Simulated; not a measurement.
The reference is W in the bcc (W type) structure (space group Im-3m, No. 229; relaxed with 0.1 eV smearing).

```xyz
1
Lattice="-1.5919 1.5919 1.5919 1.5919 -1.5919 1.5919 1.5919 1.5919 -1.5919" Properties=species:S:1:pos:R:3 pbc="T T T"
W      0.0000     0.0000     0.0000
```

Cartesian axes are those of the cell as printed.

Method: PBE, PAW, 420 eV (no SOC).

Strains are applied to the cell and any free atomic positions relax; under biaxial strain the out-of-plane vector relaxes too.

One change was made to it. Results:

The energy increases by 55 meV/atom; the volume per atom shrinks by 0.565 Å³ to 15.57 Å³; the pressure (mean of the normal stresses, compression positive) goes from zero to 12.2 GPa.

Q: Which of these changes matches the shifts?
(A) strain tensor (xx, yy, zz, yz, xz, xy) = (+1.04, −0.25, −1.16, −0.41, +0.95, −0.52) %
(B) strain tensor (xx, yy, zz, yz, xz, xy) = (+0.36, −2.30, −0.50, +1.43, +0.75, +1.38) %
(C) biaxial strain −3.08 %, plane normal [001], relaxed out of plane
(D) biaxial strain −4.64 %, plane normal [001], relaxed out of plane

A: C, biaxial strain −3.08 %, plane normal [001], relaxed out of plane. For comparison, the energy relative to the base in the other runs: strain tensor (xx, yy, zz, yz, xz, xy) = (+1.04, −0.25, −1.16, −0.41, +0.95, −0.52) % gives +7.8 meV/atom; biaxial strain −4.64 %, plane normal [001], relaxed out of plane gives +127 meV/atom; strain tensor (xx, yy, zz, yz, xz, xy) = (+0.36, −2.30, −0.50, +1.43, +0.75, +1.38) % gives +29 meV/atom.

No phonon test of stability was made. The final runs are not spin-polarised.
